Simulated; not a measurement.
Consider this model of liquid or glassy (it is in mid-quench) carbon (C64). The frame is taken from the quench, at a set temperature of 3262 K (mean kinetic temperature of the ramp that ends there 3617 K), run with the CHGNet potential and a short-range wall. The volume is set by the preparation, not predicted. It is a model cell: composition and starting density were chosen by hand, and all elements were melted together. Levels lie close to the Fermi energy in this frame, and no moments were tried. The stretch lasted under a few ps.

```
C
1.0
    8.59977     0.00000     0.00000
    0.00000     8.59977     0.00000
    0.00000     0.00000     8.59977
C
64
Cartesian
  5.16223   2.48798   8.57481
  1.43503   3.09115   7.50588
  5.18961   5.62478   7.53209
  1.40039   7.54673   5.77119
  4.25798   2.72131   7.45703
  4.86533   5.82064   1.10419
  7.51880   4.19640   2.30254
  1.54770   4.73569   5.52294
  6.64495   0.90950   4.65906
  1.91651   3.67997   4.83885
  8.40762   5.56856   1.88312
  4.07817   0.91127   4.20350
  3.47079   8.05681   1.09762
  2.05129   1.71725   3.44550
  6.48812   2.31668   0.29187
  1.37140   1.56452   7.05489
  2.30644   2.29648   4.77155
  5.03744   8.48808   4.04731
  2.26447   8.04220   1.68815
  2.20415   2.49166   1.39078
  6.85507   1.37498   1.23067
  4.26046   1.82905   0.95707
  7.03608   2.86994   3.26381
  6.42910   3.45496   4.39747
  2.69035   6.45145   7.56119
  4.10621   6.50469   7.72766
  6.76822   6.94033   4.01071
  5.30811   3.46533   6.81535
  3.70787   1.83451   6.78633
  1.91122   3.49644   0.15212
  5.74390   4.91584   0.29815
  5.82819   2.70907   5.52644
  7.36927   8.13016   5.12176
  5.72012   1.17227   3.63786
  7.41182   6.60616   2.46369
  1.40706   4.10471   3.34150
  7.56557   0.03718   0.86411
  1.50679   5.51073   2.94337
  3.72391   2.21570   5.32823
  2.75461   0.51853   3.50313
  4.15673   6.80403   0.58847
  1.60755   2.87054   2.52258
  6.44089   3.97231   1.04563
  0.72878   7.73302   8.48498
  0.15597   8.33398   5.64588
  2.46465   0.72998   7.30392
  1.73481   5.51118   7.81342
  6.81517   7.57936   1.63859
  1.71876   6.56578   3.72800
  4.30630   0.74097   1.42810
  2.15687   7.80748   3.14238
  1.48313   6.31404   5.15794
  1.25490   4.48236   6.84980
  5.41892   7.20006   3.59847
  1.47772   4.76614   0.38959
  1.18916   5.93589   1.43253
  6.05842   1.52249   6.06475
  6.52401   1.94094   2.38847
  5.93804   4.89890   6.64951
  5.53341   6.29514   2.39441
  1.17219   7.37867   1.05980
  0.09594   0.74350   7.00043
  8.23110   8.44587   8.12382
  2.03047   7.91904   7.18454
```

Level of theory: PBE, scalar-relativistic without spin-orbit coupling (plane waves to 420 eV, PAW). Sampling: one k-point at (1/4, 1/4, 1/4); Fermi-Dirac width 0.1 eV; no spin polarisation. One k-point is coarse where levels lie close to the Fermi energy, as here: forces can move by some tenths of an eV/Å on a denser mesh.

What static pressure (without the ions' kinetic part) does the frame have on this sampling and cutoff?

-1.73 GPa

Predict the force on each atom.


| atom | Fx | Fy | Fz |
|---|---|---|---|
| C1 | -6.51 | -2.77 | 3.73 |
| C2 | -0.11 | 0.38 | -1.96 |
| C3 | -0.26 | -1.72 | 0.38 |
| C4 | -2.58 | 2.00 | 4.26 |
| C5 | 7.78 | 6.76 | 4.85 |
| C6 | 4.46 | -0.66 | 5.51 |
| C7 | -2.26 | -0.15 | -3.93 |
| C8 | -0.70 | 5.02 | 3.86 |
| C9 | -0.92 | -4.73 | 6.27 |
| C10 | -2.56 | -0.36 | -8.59 |
| C11 | -4.76 | -0.96 | 4.08 |
| C12 | -1.25 | -0.43 | 1.05 |
| C13 | 6.07 | 2.21 | 0.55 |
| C14 | -0.99 | 3.66 | 2.44 |
| C15 | 1.57 | 4.65 | -0.13 |
| C16 | -1.17 | 1.52 | 2.89 |
| C17 | 2.33 | 3.38 | -0.25 |
| C18 | 0.49 | 0.65 | -0.44 |
| C19 | -3.50 | -2.16 | 2.56 |
| C20 | -0.96 | 3.03 | -5.72 |
| C21 | 3.39 | -4.00 | -3.28 |
| C22 | 0.57 | 7.79 | -2.87 |
| C23 | 0.47 | 6.74 | -0.94 |
| C24 | 0.47 | -2.41 | 1.00 |
| C25 | 1.36 | 5.42 | -1.13 |
| C26 | 1.45 | -0.87 | 0.41 |
| C27 | 1.89 | 2.54 | 0.64 |
| C28 | 2.55 | 3.54 | -6.53 |
| C29 | -5.16 | -6.97 | -5.53 |
| C30 | -0.91 | -5.18 | 4.20 |
| C31 | -3.17 | 3.94 | 1.24 |
| C32 | -2.14 | 7.18 | 0.99 |
| C33 | 1.75 | 0.16 | -4.48 |
| C34 | 0.48 | -1.26 | -3.06 |
| C35 | -1.96 | -1.79 | 0.76 |
| C36 | 2.97 | -0.68 | 0.78 |
| C37 | -5.37 | 1.51 | -0.11 |
| C38 | -1.47 | -4.11 | -4.43 |
| C39 | -3.33 | -5.76 | -1.62 |
| C40 | 0.89 | -0.21 | 1.12 |
| C41 | -3.68 | 3.63 | -3.11 |
| C42 | 0.89 | -2.27 | 3.26 |
| C43 | 4.07 | -0.45 | -0.49 |
| C44 | 0.06 | 0.81 | -6.78 |
| C45 | -2.03 | 0.56 | 1.95 |
| C46 | 0.53 | 2.91 | -1.88 |
| C47 | -3.64 | -4.26 | -1.88 |
| C48 | 3.64 | 1.40 | -0.56 |
| C49 | 0.59 | 3.02 | 3.36 |
| C50 | -2.26 | -11.77 | 1.51 |
| C51 | 1.73 | 1.40 | -0.70 |
| C52 | 1.80 | -3.00 | -3.47 |
| C53 | 1.83 | -0.87 | 0.71 |
| C54 | 2.61 | -2.14 | 0.32 |
| C55 | 2.83 | 6.47 | 1.40 |
| C56 | -1.50 | -5.08 | 2.32 |
| C57 | 3.92 | -4.51 | -2.55 |
| C58 | -1.87 | -2.88 | 6.46 |
| C59 | -1.59 | -3.71 | 0.43 |
| C60 | 0.67 | 1.72 | -1.13 |
| C61 | 2.76 | -3.14 | 3.04 |
| C62 | -0.61 | -0.71 | -2.83 |
| C63 | 0.64 | 1.75 | 1.69 |
| C64 | -0.30 | -3.78 | 0.37 |
(forces in eV/Å)
